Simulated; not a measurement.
Input for (SiC)2/(AlN)8 zinc blende (110) superlattice on SiC (AlN held in this type, which need not be the stable form):

Input:
```yaml
crystal:
  lattice:
    - [3.097054772, 0.0, 0.0]
    - [0.0, 4.379786024, 0.0]
    - [0.0, 0.0, 15.58431638]
  atoms:
    - { symbol: Si, position: [0.0, -0.017245541, 0.001310346] }
    - { symbol: C, position: [0.5, 0.226811515, 0.00071256] }
    - { symbol: Si, position: [0.5, 0.482754459, 0.098072494] }
    - { symbol: C, position: [0.0, 0.726811515, 0.09867028] }
    - { symbol: Al, position: [0.0, -0.00273811, 0.197729031] }
    - { symbol: N, position: [0.5, 0.252383255, 0.199186206] }
    - { symbol: Al, position: [0.5, 0.50669637, 0.29898969] }
    - { symbol: N, position: [0.0, 0.756728874, 0.299729846] }
    - { symbol: Al, position: [0.0, 0.006686959, 0.399638068] }
    - { symbol: N, position: [0.5, 0.257131171, 0.399192009] }
    - { symbol: Al, position: [0.5, 0.506608102, 0.499466552] }
    - { symbol: N, position: [0.0, 0.756937405, 0.499775155] }
    - { symbol: Al, position: [0.0, 0.006608102, 0.599916288] }
    - { symbol: N, position: [0.5, 0.256937405, 0.599607685] }
    - { symbol: Al, position: [0.5, 0.506686959, 0.699744772] }
    - { symbol: N, position: [0.0, 0.757131171, 0.700190831] }
    - { symbol: Al, position: [0.0, 0.00669637, 0.80039315] }
    - { symbol: N, position: [0.5, 0.256728874, 0.799652994] }
    - { symbol: Al, position: [0.5, 0.49726189, 0.901653809] }
    - { symbol: N, position: [0.0, 0.752383255, 0.900196634] }
basis:
  ecutwfc: 420
  ecutrho_ratio: 4
  xc_grid: 2
kpoints:
  mp_grid: { grid: [8, 6, 2] }
hamiltonian:
  xc: pbe
  dispersion: none
  pseudopotentials: { kind: paw }
scf:
  n_extra_bands: 10
  occupations: { method: fermi_dirac, width: 0.01 }
output:
  forces: true
  stress: true
  eigenstates:
    kpoints:
      - [0, 0, 0]
      - [0, 0, 0.5]
      - [0.5, 0.5, 0]
      - [0.5, 0, 0]
      - [0, 0.5, 0]
    e_range: [-4.0, 6.0]
    localisation: true
relax:
  f_tol: 0.02
  max_steps: 60
  cell: { fix: [a, b, angles], stress_tol: 0.08 }
```

Computed with PBE (plane waves to 420 eV, PAW). Spin–orbit coupling is left out. Its k-point mesh 8×6×2, Fermi–Dirac width 0.01 eV.

What does the end of the output print (band table and long remarks left out, numbers rounded to eight decimals)?


```
SCF converged after 4 iterations
Free energy (F): -9167.616082 eV
Harris-Foulkes:  -9167.616082 eV  (|F-HF|=1.02e-10)
Internal energy: -9167.616082 eV  (E = F + TS)
E sigma→0 (E₀):  -9167.616082 eV
Fermi energy:    9.238769 eV
--- Per-component energies (eV) ---
  E_band       = 168.740591
  E_kinetic    = 1541.280452
  E_local      = -2017.875822  (includes V_loc(G=0)·N_el)
  E_nonlocal   = 546.198376
  E_hartree    = 691.477156
  E_xc         = -1023.803781
  E_vxc        = -1079.990848  (∫ρ·V_xc dr)
  E_paw        = -5984.780610  (= ΣΔE_a)
  E_vpaw       = -203.826652  (= ΣTr[D̂ρ^β])
  E_aug_tail   = 0.000811  (compensation charges beyond the density's cutoff)
  E_ewald      = -2920.112663
  E_smearing   = 0.000000  (= −TS)
  E_closure    = 0.000000  (closes the sum)
  Σ components = -9167.616082   (vs F -9167.616082, Δ=0.00e0)
--- Forces (eV/Å), atoms counted from 1 ---
  atom   1  Si    0.00000000    -0.00051257     0.00679765
  atom   2  C     0.00000000    -0.00353461    -0.01631838
  atom   3  Si    0.00000000    -0.00051257    -0.00679765
  atom   4  C     0.00000000    -0.00353461     0.01631838
  atom   5  Al    0.00000000    -0.00586338    -0.01023975
  atom   6  N      0.00000000     0.00978394     0.00648463
  atom   7  Al    0.00000000    -0.01139185    -0.00503775
  atom   8  N      0.00000000     0.00907363    -0.00022342
  atom   9  Al    0.00000000    -0.00408509    -0.00371779
  atom  10  N     0.00000000     0.00651346     0.00061369
  atom  11  Al    0.00000000    -0.00423395     0.00097942
  atom  12  N      0.00000000     0.00425129     0.00058215
  atom  13  Al    0.00000000    -0.00423395    -0.00097942
  atom  14  N      0.00000000     0.00425129    -0.00058215
  atom  15  Al    0.00000000    -0.00408509     0.00371779
  atom  16  N     0.00000000     0.00651346    -0.00061369
  atom  17  Al    0.00000000    -0.01139185     0.00503775
  atom  18  N      0.00000000     0.00907363     0.00022342
  atom  19  Al    0.00000000    -0.00586338     0.01023975
  atom  20  N     0.00000000     0.00978394    -0.00648463
  max |Σ_I F_I| component: 1.75e-6 eV/Å
--- Stress (GPa, compression-positive) ---
        2.439164      0.000000       0.000000
       0.000000       2.116704      0.000000
        0.000000      0.000000      -0.070292
  P = ⅓ Tr σ = 1.4952 GPa (14.952 kbar)
--- Relaxed structure (4 steps of the walk, 4 accepted, 1 SCFs on fresh bases) ---
  F+E_penalty+E_count = -9167.61608167 eV   max|allowed force component| = 1.632e-2 eV/Å   (the final SCF, on the basis selected at the relaxed cell)
  cell:  # Å, volume = 211.2545 Å³
    - [3.09705477, 0.0, 0.0]
    - [0.0, 4.37978602, 0.0]
    - [0.0, 0.0, 15.57414685]
  atoms:
    - { symbol: Si, position: [0.0, -0.02044432, 0.00072142] }
    - { symbol: C, position: [0.50000000, 0.21896236, 0.00277053] }
    - { symbol: Si, position: [0.50000000, 0.47955568, 0.09866142] }
    - { symbol: C, position: [0.0, 0.71896236, 0.09661231] }
    - { symbol: Al, position: [0.0, -0.00311504, 0.19776810] }
    - { symbol: N, position: [0.50000000, 0.25742991, 0.19794175] }
    - { symbol: Al, position: [0.50000000, 0.50790089, 0.29896938] }
    - { symbol: N, position: [0.0, 0.75806209, 0.29995200] }
    - { symbol: Al, position: [0.0, 0.00735822, 0.39959116] }
    - { symbol: N, position: [0.50000000, 0.25819834, 0.39901924] }
    - { symbol: Al, position: [0.50000000, 0.50732706, 0.49941455] }
    - { symbol: N, position: [0.0, 0.75832049, 0.49979368] }
    - { symbol: Al, position: [0.0, 0.00732706, 0.59996829] }
    - { symbol: N, position: [0.50000000, 0.25832049, 0.59958916] }
    - { symbol: Al, position: [0.50000000, 0.50735822, 0.69979168] }
    - { symbol: N, position: [0.0, 0.75819834, 0.70036360] }
    - { symbol: Al, position: [0.0, 0.00790089, 0.80041346] }
    - { symbol: N, position: [0.50000000, 0.25806209, 0.79943084] }
    - { symbol: Al, position: [0.50000000, 0.49688496, 0.90161474] }
    - { symbol: N, position: [0.0, 0.75742991, 0.90144109] }
```

Cost: around 2.5 core-minutes (rough).
